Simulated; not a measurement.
KCl (Fm-3m): the defect K on the Cl site

The numbers are results of PBE, PAW (plane waves to 420 eV), not measurements. The supercell holds 64 host sites (2×2×2 repeats of a cell of 8 atoms), with a 2×2×2 shifted k-point sampling for the final energies. Site at the start: the Cl site. Energies of charged states are corrected for periodic images (point charge plus alignment at distant sites). Dielectric constants: PBE linear response of the host. Host gap at this level: 5.05 eV. Finite-size and sampling errors can reach tenths of an eV here. The semilocal functional narrows the gap, so deep levels can fall outside it. Spin–orbit coupling is left out. Each state is the lowest found from its start.

Formation energies E_f are given with the Fermi level at the valence-band maximum. Chemical conditions: Cl-rich (Δμ(Cl) = 0.00 eV, Δμ(K) = -4.00 eV; only phases computed here count, gases as isolated molecules at 0 K); K-rich (Δμ(Cl) = -4.00 eV, Δμ(K) = 0.00 eV; only phases computed here count, gases as isolated molecules at 0 K). Reference phases: Cl: Cl2 molecule in a box, K: bcc K.

In at least one state atoms left their starting sites on relaxation (a large move, or an atom on the emptied site), so the name describes the start.

Charges with a result: +2, +1, 0, −1. Others weren't obtained, and one of them could lie lower, also by skipping a charge.

```tsv
charge	moment (μB)	point group	largest move off a lattice site (Å)	image correction with alignment (eV)	E_f, Cl-rich (eV)	E_f, K-rich (eV)
+2	not spin-polarised	C3v	1.77	1.11	2.46	-5.54
+1	1.0	C3v	1.91	0.30	5.61	-2.39
0*	not spin-polarised	C3v	1.96	–	–	–
−1*	quenched	–	1.94	–	–	–
```

* At this level the carrier isn't localised at the defect: at charge 0 electrons occupy the conduction band; at charge −1 electrons occupy the conduction band. Such a state is shallow or no state of the defect, and this cell gives it no level.

Point groups are those of the whole cell at tolerances of 0.03 and 0.1 Å ("near" where only the looser one holds); none is given for unsettled states.

Starting moments that weren't kept: charge −1 began with 1 μB and ended with 0.0.

Transition levels above the valence-band maximum: ε(+2/+1) = 3.15 eV. On the lower envelope of the bound states, inside the gap: (+2/+1) at 3.15 eV.

Flagged in the runs: a doubtful potential alignment.

All states together cost about 2.7 core-hours (a rough figure).
